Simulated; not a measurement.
Subject: the surface energy of the CdI2(0001) slab, the mean of its two faces. Reaction: 2 CdI2 (CdI2 type) → cell A.

Cell A: a slab of CdI2 (CdI2 type, P-3m1) cut along (0001), 6 atoms, hexagonal cell of 4.24 Å (15.6 Å²), symmetry P-3m1 within 0.02 Å, 10.3 Å thick under 16 Å of vacuum, in-plane vectors held at the crystal's; planes from bottom to top: (I | Cd | I) × 2, in two layers with no bond between them; all atoms within 0.5 Å of the crystal's sites, in a cell too small to show a reconstruction; spin state with PBE: run without spin, k-point mesh 8×8×1.
```yaml
crystal:
  lattice:
    - [4.24169, 0.00000, 0.00000]
    - [-2.12085, 3.67342, 0.00000]
    - [0.00000, 0.00000, 26.04234]
  atoms:
    - { symbol: Cd, position: [0.00000, 0.00000, 0.36866] }
    - { symbol: I, position: [0.33333, 0.66667, 0.43512] }
    - { symbol: I, position: [0.66667, 0.33333, 0.30190] }
    - { symbol: Cd, position: [0.00000, 0.00000, 0.63134] }
    - { symbol: I, position: [0.33333, 0.66667, 0.69810] }
    - { symbol: I, position: [0.66667, 0.33333, 0.56488] }
```

Reference: CdI2 (CdI2 type, P-3m1), 3 atoms in the cell, the relaxed perfect crystal repeated, atoms not moved again, k-point mesh 8×8×4 on the run's own vectors.

All numbers come from an electronic-structure code, plane waves with PAW, the program's default PAW set, cutoff 420 eV. The structures are at rest with PBE+D3(BJ), within the held lattices; other levels are single points on them. HSE06 runs on coarser k-point meshes, mended by the PBE difference between the two meshes. Neutral cells; Fermi-Dirac smearing of at most 0.05 eV in the solids, energies taken to zero width. The lattices are those relaxed with PBE+D3(BJ), so at other levels the solids can be strained, which adds to the spread. A dispersion term (D3(BJ), or D4 for r2SCAN) was computed beside these levels and is taken off wherever the name lacks it. No zero-point or thermal terms. Cells are local rest points, mostly with their start's symmetry. The runs are scalar-relativistic, without spin-orbit coupling. Values are for these cell sizes.

Q: Predict the value from PBE+D3(BJ).

A: 0.12 J/m², for 2 CdI2 (CdI2 type) → cell A.

Q: List the value at the remaining levels and say how far they part.

A: 
| Method | value (J/m²) | less PBE+D3(BJ) |
|---|---|---|
| HSE06 | -0.02 | -0.14 |

The levels shown span 0.14 J/m², from HSE06 (-0.02) to PBE+D3(BJ) (0.12).
